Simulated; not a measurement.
H on the O site in alpha quartz. Calculation: PBE, PAW (plane waves to 420 eV).

The input as run:

Input:
```yaml
crystal:
  lattice:
    - [10.04225486, 0.0, 0.0]
    - [-5.02112744, 8.69684782, 0.0]
    - [0.0, 0.0, 11.01902412]
  atoms:
    - { symbol: Si, position: [-0.013558085, 0.2188981471, 0.1611645989] }
    - { symbol: Si, position: [0.2388307795, 0.007868137, 0.3351266479] }
    - { symbol: Si, position: [0.2561026865, 0.2587393623, 0.0013448607] }
    - { symbol: H, position: [0.0937449761, 0.3903600654, 0.2877716254] }
    - { symbol: O, position: [0.1254311008, 0.1978532035, 0.0995534606] }
    - { symbol: O, position: [0.2074093278, 0.137190714, 0.3901354728] }
    - { symbol: O, position: [0.3002886348, 0.4316344749, 0.4504006842] }
    - { symbol: O, position: [0.3714694319, 0.0811032343, 0.2309174169] }
    - { symbol: O, position: [0.4190956063, 0.2963884481, 0.0655121044] }
    - { symbol: Si, position: [-0.0015183055, 0.2353058571, 0.666238853] }
    - { symbol: Si, position: [0.2418584408, 0.0009520795, 0.8327066997] }
    - { symbol: Si, position: [0.2633882303, 0.2630685356, 0.5000358185] }
    - { symbol: O, position: [0.073153491, 0.3681992045, 0.76971478] }
    - { symbol: O, position: [0.1305689578, 0.2068143691, 0.6053752353] }
    - { symbol: O, position: [0.2139337197, 0.1319557833, 0.893742707] }
    - { symbol: O, position: [0.286886786, 0.4190547448, 0.9370360961] }
    - { symbol: O, position: [0.3774542774, 0.0785330048, 0.731204665] }
    - { symbol: O, position: [0.4215682818, 0.2882718043, 0.5624958159] }
    - { symbol: Si, position: [0.002243493, 0.7417880416, 0.1681908282] }
    - { symbol: Si, position: [0.2465148715, 0.5077953963, 0.3410062854] }
    - { symbol: Si, position: [0.260794641, 0.7607637461, -0.0009914445] }
    - { symbol: O, position: [0.081470683, 0.8747891975, 0.2718938148] }
    - { symbol: O, position: [0.1320122154, 0.7096862783, 0.1066251737] }
    - { symbol: O, position: [0.2273229503, 0.650691522, 0.394101128] }
    - { symbol: O, position: [0.2956066946, 0.9365482028, 0.4428733795] }
    - { symbol: O, position: [0.3739928292, 0.5743064143, 0.2326777444] }
    - { symbol: O, position: [0.4180915223, 0.7865276732, 0.0624025206] }
    - { symbol: Si, position: [-0.0002657018, 0.7418115545, 0.6669320381] }
    - { symbol: Si, position: [0.2327398605, 0.4979401632, 0.8330115634] }
    - { symbol: Si, position: [0.2675634688, 0.7765758639, 0.5040580548] }
    - { symbol: O, position: [0.0818203034, 0.8753306541, 0.7688713656] }
    - { symbol: O, position: [0.126189569, 0.7109613011, 0.6006112841] }
    - { symbol: O, position: [0.201296204, 0.6257095043, 0.8966749962] }
    - { symbol: O, position: [0.2940342518, 0.9209086216, 0.9356744634] }
    - { symbol: O, position: [0.364039466, 0.5753828305, 0.7286486675] }
    - { symbol: O, position: [0.4229126864, 0.8060612793, 0.5731652804] }
    - { symbol: Si, position: [0.4998053847, 0.2393269175, 0.1653596738] }
    - { symbol: Si, position: [0.733092127, -0.009044231, 0.3323568678] }
    - { symbol: Si, position: [0.7534358529, 0.2549380141, -0.0074092238] }
    - { symbol: O, position: [0.5840709842, 0.3725828886, 0.2666894076] }
    - { symbol: O, position: [0.6224912552, 0.2031862967, 0.0984905336] }
    - { symbol: O, position: [0.7153057365, 0.128633535, 0.3911678195] }
    - { symbol: O, position: [0.7973047369, 0.4175058098, 0.4365621022] }
    - { symbol: O, position: [0.8502402053, 0.0507795846, 0.2181603102] }
    - { symbol: O, position: [0.9147493537, 0.2790077695, 0.0497402533] }
    - { symbol: Si, position: [0.5034859185, 0.2377542746, 0.6652585554] }
    - { symbol: Si, position: [0.7371532071, -0.0030799, 0.8329158506] }
    - { symbol: Si, position: [0.7595070905, 0.2562175744, 0.4970943439] }
    - { symbol: O, position: [0.5818744176, 0.3740303085, 0.7651654881] }
    - { symbol: O, position: [0.6303691253, 0.2055782194, 0.6002907424] }
    - { symbol: O, position: [0.6949397395, 0.1218812627, 0.8895663207] }
    - { symbol: O, position: [0.7896445592, 0.4183229943, 0.9344273304] }
    - { symbol: O, position: [0.8689061695, 0.0755484087, 0.7295048621] }
    - { symbol: O, position: [0.9215579452, 0.2911159772, 0.5607144262] }
    - { symbol: Si, position: [0.496141322, 0.7334712627, 0.1663267698] }
    - { symbol: Si, position: [0.741527726, 0.5000243422, 0.3325610946] }
    - { symbol: Si, position: [0.7628226701, 0.763887317, 0.0017701206] }
    - { symbol: O, position: [0.5668525675, 0.8640002372, 0.2731221219] }
    - { symbol: O, position: [0.629495653, 0.708749792, 0.1037880391] }
    - { symbol: O, position: [0.7079510108, 0.6246396898, 0.3978279551] }
    - { symbol: O, position: [0.7867649377, 0.9162899966, 0.4348354114] }
    - { symbol: O, position: [0.8807388792, 0.5835998505, 0.2324623796] }
    - { symbol: O, position: [0.9220426616, 0.79455064, 0.0660898672] }
    - { symbol: Si, position: [0.496374986, 0.7351312597, 0.6679885413] }
    - { symbol: Si, position: [0.738831795, 0.50122405, 0.8327039577] }
    - { symbol: Si, position: [0.7570489766, 0.7580981269, 0.5005497744] }
    - { symbol: O, position: [0.5790917601, 0.8601589809, 0.7747384189] }
    - { symbol: O, position: [0.6181707548, 0.7006536629, 0.5982162166] }
    - { symbol: O, position: [0.7088626839, 0.629328451, 0.8982271549] }
    - { symbol: O, position: [0.7951812165, 0.9237291601, 0.9387434623] }
    - { symbol: O, position: [0.8744023982, 0.581958774, 0.7318125283] }
    - { symbol: O, position: [0.9156106078, 0.7944477553, 0.567149198] }
  host:
    repeats: [2, 2, 2]
    atoms:
      - { symbol: Si, position: [0.0, 0.4766082, 0.3333333] }
      - { symbol: Si, position: [0.4766082, 0.0, 0.6666667] }
      - { symbol: Si, position: [0.5233918, 0.5233918, 0.0] }
      - { symbol: O, position: [0.1588963, 0.744403, 0.5386261] }
      - { symbol: O, position: [0.255597, 0.4144933, 0.2052928] }
      - { symbol: O, position: [0.4144933, 0.255597, 0.7947072] }
      - { symbol: O, position: [0.5855067, 0.8411037, 0.8719594] }
      - { symbol: O, position: [0.744403, 0.1588963, 0.4613739] }
      - { symbol: O, position: [0.8411037, 0.5855067, 0.1280406] }
basis:
  ecutwfc: 420
  ecutrho_ratio: 4
  xc_grid: 2
kpoints:
  mp_grid: { grid: [2, 2, 2] }
hamiltonian:
  xc: pbe
  dispersion: none
  pseudopotentials: { kind: paw }
total_charge: -1
scf:
  n_extra_bands: 15
  occupations: { method: fermi_dirac, width: 0.01 }
relax:
  f_tol: 0.02
  max_steps: 90
checkpoint:
  write: qn1m0.run
  write_every: 1000
output:
  forces: true
  charged_corrections:
    epsilon: [2.425, 2.425, 2.454]
    static_epsilon: [4.56, 4.56, 4.789]
    defect_position: [0.079448, 0.372202, 0.269313]
```

Log, shortened and rounded:

```
Relaxation: its limit of steps is 90 (relax.max_steps)
WARN dft: RAYON_NUM_THREADS=4 ignored (pool sized by the plan → 4); use --threads N
Pseudopotentials: kind: paw
Pseudopotential: Si, paw, valence charge 4
Pseudopotential: H, paw, valence charge 1
Pseudopotential: O, paw, valence charge 6
Functional definition: PBE
Crystal: 72 atoms, lattice volume = 962.357 Å³
Basis set: ecut = 420 eV, 18793 PW (Γ), exchange–correlation on 144×144×150 points (8 copies of the dense FFT grid, shifted against one another)
Bands: 205, of which v1, the nominal top of the filled ones, is band 190 counted from 1 (189 counted from 0)
Symmetry: 1 space group operations
Space group: P1 (ITA 1), of the structure as read, at distance tolerance 9.9e-5 Å
k-points: 8
Initial density: superposition of atomic densities (neutral atoms scaled as one to the charged cell's electrons …
Initial wavefunctions: pseudopotential atomic-orbital guess
Eigensolver: davidson
Functional: x = pbe(κ = 0.804, μ = 0.219515), c = pbe(β = 0.066725)
SCF iter   1: F=—  HF=-42016.727555 eV  |F-HF|=—  |Δ(HF+E_count)|=         —  Δρ=1.40e-2  dr2=5.29e0  ethr=1.77e-3  ⟨swp⟩=7.2  Hψ=8795  notcnv=0  defer=12
all-band conjugate gradients solve this SCF's bands
preconditioner: auto → Resta (q_TF=auto, 2.337 Å⁻¹)
SCF iter   2: F=—  HF=-42015.277093 eV  |F-HF|=—  |Δ(HF+E_count)|=    1.45e0  Δρ=6.51e-3  dr2=1.47e0  ethr=1.39e-3  ⟨swp⟩=3.0  Hψ=2101  notcnv=0  defer=82
SCF iter   3: F=—  HF=-42014.807875 eV  |F-HF|=—  |Δ(HF+E_count)|=   4.69e-1  Δρ=4.04e-3  dr2=1.50e-1  ethr=3.87e-4  ⟨swp⟩=3.4  Hψ=3341  notcnv=0  defer=76
SCF iter   4: F=—  HF=-42014.772553 eV  |F-HF|=—  |Δ(HF+E_count)|=   3.53e-2  Δρ=1.41e-3  dr2=2.51e-2  ethr=3.96e-5  ⟨swp⟩=2.8  Hψ=3228  notcnv=0  defer=76
SCF iter   5: F=—  HF=-42014.772536 eV  |F-HF|=—  |Δ(HF+E_count)|=   1.64e-5  Δρ=5.10e-4  dr2=1.09e-2  ethr=6.59e-6  ⟨swp⟩=3.1  Hψ=2819  notcnv=0  defer=76
SCF iter   6: F=—  HF=-42014.771891 eV  |F-HF|=—  |Δ(HF+E_count)|=   6.45e-4  Δρ=5.10e-4  dr2=5.98e-3  ethr=2.87e-6  ⟨swp⟩=3.5  Hψ=2833  notcnv=0  defer=76
SCF iter   7: F=—  HF=-42014.770079 eV  |F-HF|=—  |Δ(HF+E_count)|=   1.81e-3  Δρ=2.20e-4  dr2=1.48e-3  ethr=1.57e-6  ⟨swp⟩=2.0  Hψ=2759  notcnv=0  defer=76
SCF iter   8: F=—  HF=-42014.769836 eV  |F-HF|=—  |Δ(HF+E_count)|=   2.43e-4  Δρ=3.26e-5  dr2=1.30e-5  ethr=3.91e-7  ⟨swp⟩=2.0  Hψ=2348  notcnv=0  defer=76
[...]
relax step  28: F+E_penalty+E_count = -42016.49305706 eV  Δ(F+E_penalty+E_count) = -2.428e-3 eV  max|allowed force component| = 4.712e-2 eV/Å  Δτ_max = 0.0209 Å  (5 SCF iters, dr2 threshold 2.65e-6 eV, accepted)
relax step  29: F+E_penalty+E_count = -42016.49481975 eV  Δ(F+E_penalty+E_count) = -1.763e-3 eV  max|allowed force component| = 6.096e-2 eV/Å  Δτ_max = 0.0482 Å  (7 SCF iters, dr2 threshold 6.11e-7 eV, accepted)
relax step  30: F+E_penalty+E_count = -42016.49643481 eV  Δ(F+E_penalty+E_count) = -1.615e-3 eV  max|allowed force component| = 5.605e-2 eV/Å  Δτ_max = 0.0550 Å  (7 SCF iters, dr2 threshold 1.02e-6 eV, accepted)
relax step  31: F+E_penalty+E_count = -42016.48888405 eV  Δ(F+E_penalty+E_count) = +7.551e-3 eV  max|allowed force component| = 2.218e-1 eV/Å  Δτ_max = 0.0388 Å  (7 SCF iters, dr2 threshold 2.66e-6 eV, rejected (line search))
relax step  32: F+E_penalty+E_count = -42016.49858073 eV  Δ(F+E_penalty+E_count) = -2.146e-3 eV  max|allowed force component| = 2.514e-2 eV/Å  Δτ_max = 0.0194 Å  (8 SCF iters, accepted)
relax step  33: F+E_penalty+E_count = -42016.49872102 eV  Δ(F+E_penalty+E_count) = -1.403e-4 eV  max|allowed force component| = 3.176e-2 eV/Å  Δτ_max = 0.0207 Å  (7 SCF iters, accepted)
relax step  34: F+E_penalty+E_count = -42016.49898727 eV  Δ(F+E_penalty+E_count) = -2.662e-4 eV  max|allowed force component| = 5.919e-3 eV/Å  Δτ_max = 0.0052 Å  (6 SCF iters, accepted)
NSCF: frozen V_eff on 8 k-points
the band table was solved once a step of the walk had ended and its energy, with any forces and stress, was formed, with the checks that follow a solve (7434 …
SCF converged after 6 iterations
Free energy (F): -42016.498987 eV
Harris-Foulkes:  -42016.498987 eV  (|F-HF|=7.16e-9)
Internal energy: -42016.498987 eV  (E = F + TS)
E sigma→0 (E₀):  -42016.498987 eV
Fermi energy:    6.122194 eV
--- Per-component energies (eV) ---
  E_band       = -1795.706914
  E_kinetic    = 9475.556800
  E_local      = -24161.682717  (includes V_loc(G=0)·N_el)
  E_nonlocal   = 2831.253784
  E_hartree    = 8731.447685
  E_xc         = -4836.197856
  E_vxc        = -5606.064021  (∫ρ·V_xc dr)
  E_paw        = -19787.351500  (= ΣΔE_a)
  E_vpaw       = -1797.787589  (= ΣTr[D̂ρ^β])
  E_aug_tail   = 0.120417  (compensation charges beyond the density's cutoff)
  E_ewald      = -14269.645600
  E_smearing   = -0.000000  (= −TS)
  E_closure    = 0.000000  (closes the sum)
  E_deformation_potential = -11.145265  (in the stress; not in F)
  Σ components = -42016.498987   (vs F -42016.498987, Δ=0.00e0)
  [band-id]    e_kinetic+e_local+e_nonlocal+2·e_hartree+e_vxc+e_vpaw+e_augmentation_tail = -1795.707955   (vs E_band -1795.706914, Δ=-1.04e-3)
--- Forces (eV/Å), atoms counted from 1 ---
  atom   1  Si     0.00308873     0.00448501    -0.00158068
  atom   2  Si    -0.00011788    -0.00249565     0.00091103
  atom   3  Si     0.00030786     0.00114563     0.00049948
  atom   4  H     -0.00093983     0.00067888     0.00109815
  atom   5  O      0.00136345    -0.00077762    -0.00022636
  atom   6  O     -0.00081612     0.00067426    -0.00028791
  atom   7  O      0.00201384     0.00499546    -0.00432895
  atom   8  O      0.00109475     0.00119385    -0.00024621
  atom   9  O     -0.00040180     0.00094666    -0.00198544
  atom  10  Si    -0.00188264     0.00313397    -0.00235553
  atom  11  Si    -0.00161194    -0.00038698     0.00117671
  atom  12  Si    -0.00204805    -0.00407758     0.00041482
  atom  13  O      0.00143248    -0.00205591     0.00099765
  atom  14  O      0.00198687     0.00187675     0.00071519
  atom  15  O      0.00066725    -0.00150520    -0.00229635
  atom  16  O     -0.00028827     0.00052421     0.00217969
  atom  17  O      0.00133392     0.00113356     0.00037335
  atom  18  O      0.00185557    -0.00161623     0.00262609
  atom  19  Si     0.00064067    -0.00271089    -0.00007311
  atom  20  Si    -0.00168636     0.00101483     0.00338279
  atom  21  Si    -0.00340589    -0.00042706    -0.00077114
  atom  22  O     -0.00046311     0.00130376     0.00012331
  atom  23  O      0.00106286     0.00070443     0.00120209
  atom  24  O      0.00159603    -0.00055489    -0.00123736
  atom  25  O     -0.00075493     0.00127139     0.00070381
  atom  26  O     -0.00131501    -0.00591910     0.00257184
  atom  27  O      0.00315215    -0.00007870     0.00093165
  atom  28  Si    -0.00026458    -0.00018801    -0.00011787
  atom  29  Si     0.00109689     0.00051653    -0.00140834
  atom  30  Si     0.00227118    -0.00447482    -0.00213187
  atom  31  O     -0.00049802     0.00027597    -0.00085043
  atom  32  O      0.00097931     0.00245388     0.00164662
  atom  33  O     -0.00061802     0.00139828    -0.00164742
  atom  34  O      0.00029745    -0.00036504     0.00074891
  atom  35  O     -0.00108554    -0.00140149    -0.00009257
  atom  36  O      0.00030680     0.00047389    -0.00091301
  atom  37  Si     0.00061042    -0.00101097     0.00231503
  atom  38  Si     0.00105652     0.00242145     0.00049486
  atom  39  Si     0.00203625     0.00258205    -0.00003245
  atom  40  O     -0.00081526    -0.00116443    -0.00004119
  atom  41  O     -0.00099991    -0.00048621    -0.00073847
  atom  42  O     -0.00060197    -0.00141460     0.00216316
  atom  43  O     -0.00457477    -0.00025124     0.00030861
  atom  44  O     -0.00092866    -0.00391108    -0.00015530
  atom  45  O     -0.00299828    -0.00260619     0.00009788
  atom  46  Si    -0.00354778     0.00109537    -0.00045075
  atom  47  Si    -0.00157934    -0.00097136    -0.00170222
  atom  48  Si    -0.00057686    -0.00422808     0.00308568
  atom  49  O      0.00106452     0.00088492    -0.00108030
  atom  50  O      0.00168423     0.00158954    -0.00239787
  atom  51  O      0.00024940     0.00030818     0.00041146
  atom  52  O     -0.00111883    -0.00146005    -0.00102178
  atom  53  O      0.00036799    -0.00113074     0.00030180
  atom  54  O     -0.00170306    -0.00143593    -0.00044445
  atom  55  Si    -0.00029495     0.00478623    -0.00116672
  atom  56  Si     0.00470189     0.00182565    -0.00051779
  atom  57  Si     0.00193314     0.00091791    -0.00178073
  atom  58  O      0.00020538     0.00196721    -0.00036908
  atom  59  O     -0.00219154    -0.00021052     0.00077931
  atom  60  O     -0.00027508    -0.00019153     0.00129437
  atom  61  O      0.00048765    -0.00102702    -0.00146960
  atom  62  O     -0.00068381     0.00133448    -0.00140407
  atom  63  O     -0.00100898    -0.00039945     0.00018637
  atom  64  Si     0.00026150    -0.00001165    -0.00126816
  atom  65  Si     0.00110158     0.00011558    -0.00065021
  atom  66  Si     0.00120915     0.00168448    -0.00023942
  atom  67  O     -0.00007392     0.00081869     0.00121064
  atom  68  O     -0.00144869    -0.00111989     0.00123101
  atom  69  O     -0.00067870    -0.00029303     0.00122008
  atom  70  O      0.00074267     0.00015227     0.00083229
  atom  71  O      0.00012864    -0.00080650     0.00082026
  atom  72  O     -0.00008238     0.00048394     0.00042449
  max |Σ_I F_I| component: 8.22e-6 eV/Å
--- Charged-cell corrections in eV (Makov–Payne, q = -1.000 e, ε = [4.560, 4.560, 4.789]) ---
  F (periodic)     = -42016.498987  (uncorrected; the corrections below are reported, never added to it)
  E_corr1          = +0.447013  (monopole, q²α_M/2ε̄L, of the cell on which ε is isotropic)
  F Makov-Payne    = -42016.051974  (F + E_corr1; no measured alignment; for a localised charge, not one spread in a band: unchecked)
  no potential alignment in this run, which stands beside a crystal …
--- Band table (eV; the first three rows and the last of 8) ---
--- Relaxed structure (34 steps of the walk, 33 accepted, 0 SCFs on fresh bases) ---
  F+E_penalty+E_count = -42016.49898727 eV   max|allowed force component| = 5.919e-3 eV/Å
  atoms:
    - { symbol: Si, position: [0.035380, 0.275315, 0.174937] }
    - { symbol: Si, position: [0.241204, 0.003502, 0.332316] }
    - { symbol: Si, position: [0.263493, 0.255907, -0.004089] }
    - { symbol: H, position: [0.043884, 0.402670, 0.396624] }
    - { symbol: O, position: [0.130172, 0.207145, 0.095992] }
    - { symbol: O, position: [0.207771, 0.132002, 0.390050] }
    - { symbol: O, position: [0.290441, 0.422207, 0.422184] }
    - { symbol: O, position: [0.379393, 0.080027, 0.232123] }
    - { symbol: O, position: [0.422823, 0.281504, 0.056651] }
    - { symbol: Si, position: [-0.002897, 0.235707, 0.668473] }
    - { symbol: Si, position: [0.232196, -0.008550, 0.830223] }
    - { symbol: Si, position: [0.255952, 0.267452, 0.490958] }
    - { symbol: O, position: [0.088358, 0.375021, 0.765201] }
    - { symbol: O, position: [0.115691, 0.206337, 0.589445] }
    - { symbol: O, position: [0.200499, 0.117311, 0.895908] }
    - { symbol: O, position: [0.303449, 0.414967, 0.926508] }
    - { symbol: O, position: [0.359755, 0.074854, 0.724492] }
    - { symbol: O, position: [0.409661, 0.298265, 0.565678] }
    - { symbol: Si, position: [0.000319, 0.735552, 0.167446] }
    - { symbol: Si, position: [0.195782, 0.479534, 0.326967] }
    - { symbol: Si, position: [0.264885, 0.760450, -0.000520] }
    - { symbol: O, position: [0.085082, 0.874369, 0.265209] }
    - { symbol: O, position: [0.124786, 0.706365, 0.096322] }
    - { symbol: O, position: [0.225326, 0.654803, 0.377423] }
    - { symbol: O, position: [0.290575, 0.930503, 0.443126] }
    - { symbol: O, position: [0.352685, 0.575386, 0.225928] }
    - { symbol: O, position: [0.423942, 0.800307, 0.066524] }
    - { symbol: Si, position: [-0.002581, 0.729197, 0.661895] }
    - { symbol: Si, position: [0.247000, 0.499727, 0.830879] }
    - { symbol: Si, position: [0.262045, 0.764606, 0.492594] }
    - { symbol: O, position: [0.074243, 0.858140, 0.768887] }
    - { symbol: O, position: [0.123889, 0.698982, 0.594990] }
    - { symbol: O, position: [0.214147, 0.622982, 0.900434] }
    - { symbol: O, position: [0.294590, 0.916024, 0.929787] }
    - { symbol: O, position: [0.381384, 0.586909, 0.729824] }
    - { symbol: O, position: [0.418068, 0.797227, 0.564389] }
    - { symbol: Si, position: [0.504813, 0.236924, 0.164061] }
    - { symbol: Si, position: [0.751963, 0.008122, 0.327966] }
    - { symbol: Si, position: [0.775234, 0.266924, 0.004638] }
    - { symbol: O, position: [0.582050, 0.376416, 0.262667] }
    - { symbol: O, position: [0.637923, 0.209859, 0.105369] }
    - { symbol: O, position: [0.701931, 0.118810, 0.399745] }
    - { symbol: O, position: [0.782222, 0.412638, 0.437790] }
    - { symbol: O, position: [0.896826, 0.114815, 0.241188] }
    - { symbol: O, position: [0.937118, 0.312876, 0.069541] }
    - { symbol: Si, position: [0.487176, 0.234653, 0.662023] }
    - { symbol: Si, position: [0.743954, -0.001432, 0.837492] }
    - { symbol: Si, position: [0.749384, 0.252427, 0.500932] }
    - { symbol: O, position: [0.575855, 0.363795, 0.767212] }
    - { symbol: O, position: [0.604597, 0.194861, 0.592841] }
    - { symbol: O, position: [0.721560, 0.130103, 0.904041] }
    - { symbol: O, position: [0.793943, 0.417735, 0.933189] }
    - { symbol: O, position: [0.885824, 0.076788, 0.741241] }
    - { symbol: O, position: [0.894455, 0.280983, 0.583542] }
    - { symbol: Si, position: [0.491571, 0.729085, 0.168497] }
    - { symbol: Si, position: [0.738202, 0.498103, 0.333211] }
    - { symbol: Si, position: [0.750081, 0.747129, 0.001610] }
    - { symbol: O, position: [0.600301, 0.873945, 0.258970] }
    - { symbol: O, position: [0.608938, 0.685219, 0.097319] }
    - { symbol: O, position: [0.708410, 0.627852, 0.394979] }
    - { symbol: O, position: [0.805883, 0.924912, 0.429096] }
    - { symbol: O, position: [0.880708, 0.577394, 0.237335] }
    - { symbol: O, position: [0.907260, 0.780224, 0.070112] }
    - { symbol: Si, position: [0.503506, 0.746458, 0.663206] }
    - { symbol: Si, position: [0.735841, 0.492239, 0.829670] }
    - { symbol: Si, position: [0.765135, 0.764883, 0.495245] }
    - { symbol: O, position: [0.586465, 0.881904, 0.765070] }
    - { symbol: O, position: [0.631003, 0.717012, 0.596613] }
    - { symbol: O, position: [0.706182, 0.620766, 0.893763] }
    - { symbol: O, position: [0.783806, 0.907561, 0.939557] }
    - { symbol: O, position: [0.866729, 0.569895, 0.724237] }
    - { symbol: O, position: [0.920093, 0.789415, 0.562130] }
```
